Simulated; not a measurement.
Consider this model of molten carbon (C128). The frame is taken from the liquid, at a set temperature of 4500 K (mean kinetic temperature of the stretch 4499 K), run with the CHGNet potential and a short-range wall. The volume is set by the preparation, not predicted. It is a model cell: composition and starting density were chosen by hand, and all elements were melted together. Levels lie close to the Fermi energy in this frame, and no moments were tried. The stretch lasted under a few ps.

```
CELL_PARAMETERS angstrom
     10.20751     0.00000     0.00000
      0.00000    10.20751     0.00000
      0.00000     0.00000    10.20751
ATOMIC_POSITIONS crystal
  C  0.36809 0.63857 0.13740
  C  0.73746 0.55051 0.12379
  C  0.49574 0.90532 0.28987
  C  0.93383 0.53952 0.58541
  C  0.61354 0.11749 0.15758
  C  0.52937 0.97809 0.17652
  C  0.48981 0.18661 0.67916
  C  0.23129 0.60734 0.41410
  C  0.02092 0.28550 0.87891
  C  0.50455 0.64350 0.65750
  C  0.80968 0.78733 0.35986
  C  0.37635 0.75631 0.05198
  C  0.94011 0.79878 0.45929
  C  0.81764 0.75816 0.20798
  C  0.26989 0.38511 0.15136
  C  0.18539 0.20918 0.65995
  C  0.68091 0.37274 0.92134
  C  0.50294 0.17610 0.37805
  C  0.92818 0.99802 0.21166
  C  0.88669 0.35502 0.25257
  C  0.79988 0.60921 0.22560
  C  0.30902 0.35724 0.01437
  C  0.69117 0.80413 0.44195
  C  0.07160 0.50807 0.78198
  C  0.97912 0.94194 0.75836
  C  0.26487 0.20720 0.96273
  C  0.94555 0.20197 0.06365
  C  0.11193 0.28829 0.76525
  C  0.71409 0.33128 0.04520
  C  0.36192 0.58380 0.86618
  C  0.99348 0.72071 0.75560
  C  0.54901 0.26336 0.58103
  C  0.16566 0.50003 0.35976
  C  0.44748 0.92854 0.82384
  C  0.39500 0.92582 0.18815
  C  0.32218 0.80393 0.37532
  C  0.70976 0.70368 0.83233
  C  0.56024 0.29617 0.44847
  C  0.70361 0.01341 0.43167
  C  0.38491 0.84964 0.50369
  C  0.18322 0.18012 0.20676
  C  0.20919 0.14840 0.06018
  C  0.97572 0.60404 0.72017
  C  0.98174 0.94066 0.04531
  C  0.08658 0.74083 0.84163
  C  0.01858 0.57898 0.01298
  C  0.19998 0.17923 0.51681
  C  0.23880 0.60130 0.10420
  C  0.36549 0.69320 0.68820
  C  0.30258 0.82335 0.13911
  C  0.95092 0.40088 0.87294
  C  0.96952 0.52859 0.45832
  C  0.44802 0.56725 0.22765
  C  0.87565 0.07891 0.32005
  C  0.17806 0.52910 0.70527
  C  0.79582 0.37391 0.82081
  C  0.63004 0.46532 0.10277
  C  0.56883 0.68591 0.96581
  C  0.86315 0.06253 0.60010
  C  0.81757 0.47713 0.50781
  C  0.44607 0.21859 0.24435
  C  0.77346 0.08808 0.81355
  C  0.93191 0.68256 0.04682
  C  0.35811 0.16016 0.89380
  C  0.76047 0.79741 0.73362
  C  0.36590 0.03694 0.93345
  C  0.48545 0.78971 0.77598
  C  0.23965 0.59500 0.97156
  C  0.90665 0.82012 0.72602
  C  0.50174 0.38405 0.62238
  C  0.85025 0.31652 0.09785
  C  0.41698 0.40829 0.99581
  C  0.10414 0.94822 0.39230
  C  0.98361 0.32511 0.32656
  C  0.63936 0.90056 0.74348
  C  0.57383 0.23712 0.17733
  C  0.20891 0.81925 0.83073
  C  0.79811 0.02073 0.21187
  C  0.83581 0.50103 0.34652
  C  0.47139 0.59494 0.36271
  C  0.09166 0.90723 0.66738
  C  0.63277 0.40443 0.40410
  C  0.30370 0.27157 0.25832
  C  0.80597 0.08886 0.42072
  C  0.97197 0.00791 0.89766
  C  0.21008 0.48027 0.20539
  C  0.52671 0.90425 0.95419
  C  0.17206 0.07051 0.40734
  C  0.02247 0.90056 0.48900
  C  0.04172 0.20074 0.18547
  C  0.31104 0.81412 0.61104
  C  0.16256 0.84876 0.30838
  C  0.46505 0.37463 0.79962
  C  0.85365 0.01908 0.71914
  C  0.62153 0.95232 0.62698
  C  0.30028 0.09051 0.47442
  C  0.70369 0.97473 0.84884
  C  0.34695 0.64879 0.39417
  C  0.50937 0.57423 0.88957
  C  0.51600 0.04498 0.40328
  C  0.81034 0.19250 0.51371
  C  0.95331 0.15700 0.92432
  C  0.51699 0.46345 0.15132
  C  0.49104 0.03235 0.63661
  C  0.29000 0.60229 0.74629
  C  0.67546 0.68769 0.46851
  C  0.70602 0.04384 0.10287
  C  0.21625 0.41748 0.62169
  C  0.51812 0.43581 0.91292
  C  0.79816 0.61133 0.89648
  C  0.17365 0.82591 0.15656
  C  0.55688 0.50524 0.44776
  C  0.88883 0.53368 0.97546
  C  0.77525 0.36160 0.68038
  C  0.50484 0.78007 0.00649
  C  0.85221 0.31976 0.57475
  C  0.11627 0.57337 0.91651
  C  0.15239 0.36013 0.52855
  C  0.70517 0.92285 0.52936
  C  0.23027 0.92181 0.94400
  C  0.11567 0.91113 0.05340
  C  0.46834 0.24803 0.79562
  C  0.58917 0.60327 0.53781
  C  0.07936 0.44326 0.42509
  C  0.66095 0.96634 0.96950
  C  0.89580 0.79148 0.10325
  C  0.41737 0.99341 0.52129
  C  0.19007 0.83282 0.65608
```

These are PBE-D3(BJ), scalar-relativistic without spin-orbit coupling (plane waves to 420 eV, PAW) values and carry that method's errors. Sampling: one k-point at (1/4, 1/4, 1/4); Fermi-Dirac width 0.1 eV; no spin polarisation. One k-point is coarse where levels lie close to the Fermi energy, as here: forces can move by some tenths of an eV/Å on a denser mesh.

Question: What static pressure (without the ions' kinetic part) does the frame have on this sampling and cutoff?

Answer: 4.72 GPa

Question: Give the forces on the atoms.

Answer: 
```
atom     Fx      Fy     Fz
----  -----  ------  -----
C1    -1.87    1.10  -0.41
C2    -1.73   -0.54   1.27
C3     0.89    3.05   0.75
C4    -2.55    3.53   0.87
C5    -4.09   -1.08  -0.46
C6    -2.43    0.92   0.85
C7     1.72   -6.06  -2.95
C8    -2.45   -3.64  -0.72
C9     0.89   -3.87  -3.81
C10    1.06    0.79  -1.51
C11    3.63    1.66   0.25
C12    3.79   -3.77   0.73
C13   -3.22    0.58  -1.84
C14    0.51   -2.27   5.79
C15    0.86   -5.81   0.92
C16   -3.54    2.18   4.34
C17    0.75   -0.33  -1.66
C18   -0.59    3.33  -2.98
C19    0.85    0.42  -0.29
C20   -3.77    4.27  -1.22
C21   -0.94   -0.74   0.42
C22   -5.94   -3.90   2.71
C23    4.37    5.84  -0.63
C24   -4.33    0.65   6.19
C25   -2.29    0.98   0.51
C26   -2.68    8.30   3.60
C27   -0.53    3.49   3.39
C28    0.82   -5.14  -1.92
C29   -0.42    2.26   1.60
C30   -3.74    1.03   2.29
C31   -3.06    3.45  -0.36
C32   -1.67    3.58   2.27
C33   10.06    7.24  -8.97
C34    1.39   -0.90   1.48
C35    0.88    0.40  -0.09
C36   -0.33   -0.49   2.42
C37    4.02   -3.36   3.59
C38    1.43   -6.09  -3.12
C39   -7.33   -1.11  -0.43
C40   -1.10    2.87  -2.67
C41   -0.38   -0.31  -4.45
C42   -2.16   -1.38   6.02
C43   -1.14  -10.96  -5.06
C44   -0.20   -1.23  -0.92
C45    6.65    0.65   4.66
C46   -5.03    3.41   2.16
C47   -0.82    0.34   2.22
C48    1.53   -3.07   4.41
C49    4.06    2.38  -5.37
C50    5.85    4.27   0.24
C51   -3.61    0.80  -1.87
C52    0.33   -0.53  -0.75
C53    3.67   -1.25  -0.65
C54    3.43   -1.73  -9.07
C55    5.31   -3.09  -4.98
C56   -1.86    0.44  -2.71
C57   10.41   -0.17   0.45
C58    5.65   -8.03  -7.22
C59   -1.43    4.97  -4.27
C60    1.91   -2.23  -0.27
C61   -2.04    1.92   2.72
C62    3.00   -1.22  -0.75
C63    5.62   -2.75  -2.10
C64    6.87   -0.35  -5.10
C65   -0.60   -0.86   3.09
C66   -0.94   -9.67  -3.49
C67   -0.90    1.61  -1.76
C68    1.77   -1.51  -3.38
C69   -3.20   -0.14   1.15
C70   -0.21    3.50   3.64
C71    0.57   -2.79   2.90
C72    6.15    1.18   4.47
C73    1.40    0.50  -0.82
C74    3.88   -2.38  -1.82
C75    4.85   -4.29   2.11
C76   -2.96   -0.43   0.06
C77   -3.65    2.29   2.49
C78   -0.02   -0.77  -3.75
C79    1.05    0.09  -0.91
C80   -1.04   -3.67  -2.61
C81   -4.99    4.86  -3.08
C82   -1.61   -1.81  -1.15
C83    0.69   -0.90  -4.41
C84    1.43    6.85   4.02
C85    0.36    2.36   3.23
C86   -3.18    5.05   1.30
C87    2.73    4.24  -0.13
C88    3.07    0.89   2.55
C89   -1.62   -1.37   1.35
C90    0.99    1.31   0.62
C91    1.57   -5.89   1.62
C92    2.55   -0.82  -1.63
C93    1.09    1.76  -5.45
C94    4.27    4.00  -1.67
C95   -4.65    2.76  -0.08
C96   -1.32   -0.97  -1.41
C97   -1.24    2.93   0.51
C98    0.67    5.16   0.01
C99   -2.19    3.82   0.65
C100   1.00   -3.65   2.10
C101   3.05   -1.43   6.02
C102   1.74   -1.41   0.92
C103  -7.35    1.98   1.85
C104   1.54    1.85   1.43
C105   0.33   -1.61   2.77
C106  -3.34   -7.05   3.20
C107   3.60   -3.78  -1.81
C108  -0.24    2.94   1.78
C109   5.14   -0.76  -4.71
C110   0.01    0.46  -1.32
C111  -5.15    3.42   4.23
C112  -2.61    1.87  -0.07
C113  -1.37   -0.20  -3.59
C114   1.99   -0.65   4.80
C115  -5.67    6.06   3.46
C116  -4.56    0.28  -2.04
C117  -1.12    1.66  -2.41
C118  -0.10   -0.79  -3.16
C119  -2.38   -1.64  -2.54
C120  -1.55   -0.19  -2.59
C121   3.71   -2.18   0.18
C122  -4.99   -6.82   2.51
C123   0.33    4.58   4.25
C124  -8.65   -9.36   3.38
C125  -3.08   -0.74   4.66
C126  -0.20    3.22   0.13
C127  -0.63    1.97  -2.85
C128   2.82    1.41   3.65
```
(forces in eV/Å)
